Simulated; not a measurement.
**Response to strain in SiO2**

Start from SiO$_{2}$ in the rutile structure (space group P4_2/mnm, No. 136).

```
SiO2
1.0
    4.15488     0.00000     0.00000
    0.00000     4.15488     0.00000
    0.00000     0.00000     2.66145
Si O
2 4
Direct
  0.00000   0.00000   0.00000
  0.50000   0.50000   0.50000
  0.30558   0.30558   0.00000
  0.80558   0.19442   0.50000
  0.19442   0.80558   0.50000
  0.69442   0.69442   0.00000
```

Cartesian axes are those of the cell as printed.

Strains are applied to the cell and any free atomic positions relax; under biaxial strain the out-of-plane vector relaxes too.

Method: DFT with LDA, PAW potentials and a 420 eV plane-wave cutoff, scalar-relativistic without spin-orbit coupling.

```csv
case,band gap,electron mass,volume per atom
base,5.81 eV,"0.40 mₑ along c, 0.52 mₑ across (at Γ)",7.66 Å³
"biaxial strain +0.60 %, plane normal [001], relaxed out of plane",5.70 eV,"0.40 mₑ out of plane, 0.51 mₑ in plane (at Γ)",(withheld)
"biaxial strain +1.20 %, plane normal [001], relaxed out of plane",5.60 eV,"0.40 mₑ out of plane, 0.50 mₑ in plane (at Γ)",(withheld)
"biaxial strain +1.80 %, plane normal [001], relaxed out of plane",5.51 eV,"0.40 mₑ out of plane, 0.49 mₑ in plane (at Γ)",7.87 Å³
"biaxial strain +2.40 %, plane normal [001], relaxed out of plane",(withheld),"0.40 mₑ out of plane, 0.48 mₑ in plane (at Γ)",(withheld)
"biaxial strain +3.00 %, plane normal [001], relaxed out of plane",5.33 eV,"0.40 mₑ out of plane, 0.47 mₑ in plane (at Γ)",8.01 Å³
```

**Question.** What belongs in the blanks?

**Answer.** 
- biaxial strain +0.60 %, plane normal [001], relaxed out of plane, volume per atom: 7.73 Å³
- biaxial strain +1.20 %, plane normal [001], relaxed out of plane, volume per atom: 7.80 Å³
- biaxial strain +2.40 %, plane normal [001], relaxed out of plane, band gap: 5.41 eV
- biaxial strain +2.40 %, plane normal [001], relaxed out of plane, volume per atom: 7.94 Å³

Effective masses come from finite differences of ±0.01 Å⁻¹. Whether these cells are dynamically stable was not tested.
